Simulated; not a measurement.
**Worked example: self-consistent single point of InSe (P6_3/mmc, 8 atoms in the cell) in the unnamed code**

Method: PBE, PAW files (plane waves; the unnamed code).

The input file:

Unnamed-code input:
```yaml
# InSe
crystal:
  lattice:
    - [4.118119, 0.000000, 0.000000]
    - [-2.059059, 3.566396, 0.000000]
    - [0.000000, 0.000000, 17.757838]
  atoms:
    - { symbol: In, position: [0.333333, 0.666667, 0.330300] }
    - { symbol: In, position: [0.666667, 0.333333, 0.669700] }
    - { symbol: In, position: [0.666667, 0.333333, 0.830300] }
    - { symbol: In, position: [0.333333, 0.666667, 0.169700] }
    - { symbol: Se, position: [0.333333, 0.666667, 0.597320] }
    - { symbol: Se, position: [0.666667, 0.333333, 0.402680] }
    - { symbol: Se, position: [0.666667, 0.333333, 0.097320] }
    - { symbol: Se, position: [0.333333, 0.666667, 0.902680] }
basis:
  ecutwfc: 420.0
kpoints:
  mp_grid:
    grid: [5, 5, 1]
hamiltonian:
  xc: pbe
  pseudopotentials:
    paw: { folder: ./paw }
    kind: paw
scf:
  occupations:
    method: fermi_dirac
    width: 0.01
output:
  forces: true
  eigenvalues: true
  stress: true
```

The program printed (abridged):

```
WARN the atoms were moved onto the symmetric positions of the space group found under crystal.symmetry.tolerance 1.0e-5 (fractional …
WARN dft: RAYON_NUM_THREADS=1 ignored (pool sized by the plan → 1); use --threads N
Pseudopotentials: kind: paw
Pseudopotential: In, paw, valence charge 13
Pseudopotential: Se, paw, valence charge 16
Crystal: 8 atoms, lattice volume = 260.807 Å³
Basis set: ecut = 420 eV, 5027 PW (Γ), exchange–correlation on 60×60×240 points (8 copies of the dense FFT grid, shifted against one another)
Bands: 70, of which v1, the nominal top of the filled ones, is band 58 counted from 1 (57 counted from 0)
Symmetry: 24 space group operations
Space group: P63/mmc (ITA 194), of the structure as read, at distance tolerance 6.4e-5 Å
k-points: 5 of 25
Initial density: superposition of atomic densities (chi_scale 0.1, normalization cell, long waves kept (reshape's long-wave potential 0.76 eV rms))
Initial wavefunctions: pseudopotential atomic-orbital guess
Eigensolver: davidson
Functional: x = pbe(κ = 0.804, μ = 0.2195149727645171), c = pbe(β = 0.06672455060314922)
SCF iter   1: F=—  HF=-44277.104988 eV  |F-HF|=—  |Δ(HF+E_count)|=         —  Δρ=4.65e-2  dr2=2.84e1  ethr=3.10e-3  ⟨swp⟩=6.2  Hψ=1370  notcnv=0
all-band conjugate gradients solve this SCF's bands
preconditioner: auto → Resta (q_TF=auto, 2.384 Å⁻¹)
SCF iter   2: F=—  HF=-44272.531523 eV  |F-HF|=—  |Δ(HF+E_count)|=    4.57e0  Δρ=1.92e-2  dr2=1.39e0  ethr=3.10e-3  ⟨swp⟩=4.6  Hψ=670  notcnv=0  defer=36
SCF iter   3: F=—  HF=-44272.194921 eV  |F-HF|=—  |Δ(HF+E_count)|=   3.37e-1  Δρ=1.09e-2  dr2=2.57e-1  ethr=1.20e-3  ⟨swp⟩=3.2  Hψ=670  notcnv=0  defer=36
SCF iter   4: F=—  HF=-44272.137776 eV  |F-HF|=—  |Δ(HF+E_count)|=   5.71e-2  Δρ=1.45e-3  dr2=1.51e-2  ethr=2.22e-4  ⟨swp⟩=3.0  Hψ=591  notcnv=0  defer=36
SCF iter   5: F=—  HF=-44272.133848 eV  |F-HF|=—  |Δ(HF+E_count)|=   3.93e-3  Δρ=8.52e-4  dr2=2.83e-3  ethr=1.30e-5  ⟨swp⟩=2.8  Hψ=634  notcnv=0  defer=36
SCF iter   6: F=—  HF=-44272.135892 eV  |F-HF|=—  |Δ(HF+E_count)|=   2.04e-3  Δρ=2.46e-4  dr2=7.21e-4  ethr=2.44e-6  ⟨swp⟩=2.8  Hψ=422  notcnv=0  defer=36
SCF iter   7: F=—  HF=-44272.135961 eV  |F-HF|=—  |Δ(HF+E_count)|=   6.90e-5  Δρ=6.41e-5  dr2=5.06e-5  ethr=6.21e-7  ⟨swp⟩=2.0  Hψ=396  notcnv=0  defer=36
SCF iter   8: F=—  HF=-44272.136019 eV  |F-HF|=—  |Δ(HF+E_count)|=   5.76e-5  Δρ=1.48e-5  dr2=7.14e-7  ethr=4.36e-8  ⟨swp⟩=2.0  Hψ=418  notcnv=0  defer=36
SCF iter   9: F=—  HF=-44272.136021 eV  |F-HF|=—  |Δ(HF+E_count)|=   1.89e-6  Δρ=7.74e-6  dr2=2.22e-7  ethr=8.62e-11  ⟨swp⟩=12.4  Hψ=2038  notcnv=0
SCF iter  10: F=-44272.136021 eV  HF=-44272.136021 eV  |F-HF|=1.91e-8  |Δ(HF+E_count)|=   3.22e-8  Δρ=1.76e-6  dr2=8.16e-9  ethr=8.62e-11  ⟨swp⟩=4.6  Hψ=1202  notcnv=0
SCF 1 converged in 10 iterations: F = -44272.136021 eV  dr2 = 8.16e-9
SCF converged after 10 iterations
Free energy (F): -44272.136021 eV
Harris-Foulkes:  -44272.136021 eV  (|F-HF|=1.91e-8)
Internal energy: -44272.136021 eV  (E = F + TS)
E sigma→0 (E₀):  -44272.136021 eV
Fermi energy:    5.907681 eV
--- Per-component energies (eV) ---
  E_band       = -1976.473631
  E_kinetic    = 1309.589619
  E_local      = -17346.218592  (includes V_loc(G=0)·N_el)
  E_nonlocal   = -108.466227
  E_hartree    = 8372.679122
  E_xc         = -908.397214
  E_vxc        = -713.789151  (∫ρ·V_xc dr)
  E_paw        = -25358.487252  (= ΣΔE_a)
  E_vpaw       = -1862.945644  (= ΣTr[D̂ρ^β])
  E_aug_tail   = -0.000963  (compensation charges beyond the density's cutoff)
  E_ewald      = -10232.834514
  E_smearing   = -0.000000  (= −TS)
  E_closure    = 0.000000  (closes the sum)
  Σ components = -44272.136021   (vs F -44272.136021, Δ=0.00e0)
--- Forces (eV/Å), atoms counted from 1 ---
  atom   1  In     0.00000000     0.00000000     0.05133149
  atom   2  In     0.00000000    -0.00000000    -0.05133149
  atom   3  In     0.00000000    -0.00000000     0.05133149
  atom   4  In    -0.00000000     0.00000000    -0.05133149
  atom   5  Se     0.00000000    -0.00000000     0.20778407
  atom   6  Se    -0.00000000     0.00000000    -0.20778407
  atom   7  Se     0.00000000     0.00000000     0.20778407
  atom   8  Se    -0.00000000    -0.00000000    -0.20778407
  max |Σ_I F_I| component: 2.67e-18 eV/Å
--- Stress (GPa, compression-positive) ---
       -0.821848       0.000000       0.000000
        0.000000      -0.821848       0.000000
        0.000000       0.000000      -0.736919
  P = ⅓ Tr σ = -0.7935 GPa (-7.935 kbar)
  The stress holds the Pulay correction. Without it, at fixed plane waves, as pw.x and ABINIT print it: P = -0.8097 GPa
--- Band table (eV; the first three rows and the last of 5) ---
  k-point 0: bands = ["-41.5030", "-41.5030", "-41.5030", "-41.5030", "-41.5030", "-41.5030", "-41.5030", "-41.5030", "-41.4727", "-41.4727", "-41.4727", "-41.4727", "-41.4727", "-41.4727", "-41.4727", "-41.4727", "-41.4619", "-41.4619", "-41.4619", [...]
  k-point 1: bands = ["-41.5030", "-41.5030", "-41.5030", "-41.5030", "-41.5029", "-41.5029", "-41.5029", "-41.5029", "-41.4727", "-41.4727", "-41.4727", "-41.4727", "-41.4727", "-41.4727", "-41.4727", "-41.4727", "-41.4619", "-41.4619", "-41.4619", [...]
  k-point 2: bands = ["-41.5030", "-41.5030", "-41.5030", "-41.5030", "-41.5028", "-41.5028", "-41.5028", "-41.5028", "-41.4727", "-41.4727", "-41.4727", "-41.4727", "-41.4727", "-41.4727", "-41.4727", "-41.4727", "-41.4618", "-41.4618", "-41.4618", [...]
  k-point 4: bands = ["-41.5029", "-41.5029", "-41.5029", "-41.5029", "-41.5028", "-41.5028", "-41.5028", "-41.5028", "-41.4727", "-41.4727", "-41.4727", "-41.4727", "-41.4727", "-41.4727", "-41.4727", "-41.4727", "-41.4618", "-41.4618", "-41.4618", [...]
```

The run converged in 10 iterations.

The starting cell comes from a database of computed structures (which also holds hypothetical and non-ambient phases and stackings), without a prior relaxation at this level. Its lattice was rescaled by a random factor within 2.5 % of one. The unnamed code's pressure includes its estimate of the finite-basis (Pulay) stress.
